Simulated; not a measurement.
A run: FeRh with a change (non-magnetic); plane-wave PAW DFT at the PBEsol level (420 eV), no spin-orbit coupling.

Input:

Input:
```yaml
crystal:
  lattice:
    - [2.8888630713, 0, 0]
    - [0, 2.8888630713, 0]
    - [0, 0, 2.8888630713]
  atoms:
    - { symbol: Fe, position: [0, 0, 0] }
    - { symbol: Rh, position: [0.5, 0.5, 0.5] }
basis: { ecutwfc: 420, ecutrho_ratio: 4, xc_grid: 2, fft_grid_basis: typed }
kpoints: { mp_grid: { grid: [16, 16, 16] } }
hamiltonian:
  xc: pbesol
  dispersion: none
  pseudopotentials: { kind: paw }
scf: { occupations: { method: fermi_dirac, width: 0.05 }, convergence: { dr2_threshold: 0.0000000002 } }
output: { forces: true, stress: true }
checkpoint: { write: state.ck, write_every: 1000 }
```

Output (explanatory and most iteration lines left out):

```
Pseudopotential: Fe, paw, valence charge 16
Pseudopotential: Rh, paw, valence charge 17
Crystal: 2 atoms, lattice volume = 24.109 Å³
Basis set: ecut = 420 eV, 461 PW (Γ), exchange–correlation on 40×40×40 points (8 copies of the dense FFT grid, shifted against one another)
Bands: 21, of which v1, the nominal top of the filled ones, is band 17 counted from 1 (16 counted from 0)
Symmetry: 48 space group operations
Space group: Pm-3m (ITA 221), of the structure as read, at distance tolerance 2.9e-5 Å
k-points: 165 of 4096
Functional: x = pbesol(κ = 0.804, μ = 0.12345679012345678), c = pbesol(β = 0.046)
SCF iter   1: F=—  HF=-10786.740923 eV  |F-HF|=—  |Δ(HF+E_count)|=         —  Δρ=1.50e-2  dr2=3.37e-2  ethr=1.77e-3  ⟨swp⟩=5.1  Hψ=13496  notcnv=0
SCF iter   2: F=—  HF=-10786.735738 eV  |F-HF|=—  |Δ(HF+E_count)|=   5.19e-3  Δρ=6.20e-3  dr2=7.88e-3  ethr=1.02e-4  ⟨swp⟩=2.4  Hψ=5816  notcnv=0
SCF 1 converged in 7 iterations: F = -10786.733964 eV  dr2 = 1.97e-10
SCF converged after 7 iterations
Free energy (F): -10786.733964 eV
Internal energy: -10786.679965 eV  (E = F + TS)
E sigma→0 (E₀):  -10786.706965 eV
Entropy (-TS):   -0.053998 eV (-26.999 meV/atom)
Fermi energy:    21.632321 eV
--- Forces (eV/Å), atoms counted from 1 ---
  atom   1  Fe    -0.00000000     0.00000000    -0.00000000
  atom   2  Rh     0.00000000    -0.00000000    -0.00000000
--- Stress (GPa, compression-positive) ---
        0.002061       0.000000       0.000000
        0.000000       0.002061      -0.000000
        0.000000       0.000000       0.002061
  P = ⅓ Tr σ = 0.0021 GPa (0.021 kbar)
```

The run has no spin polarisation, so the non-magnetic state is imposed. It is not the ground state: at the same level, ferromagnetic FeRh is lower in energy and has a larger cell (a = 2.965 Å). No symmetry-breaking displacement of the atoms was tried.
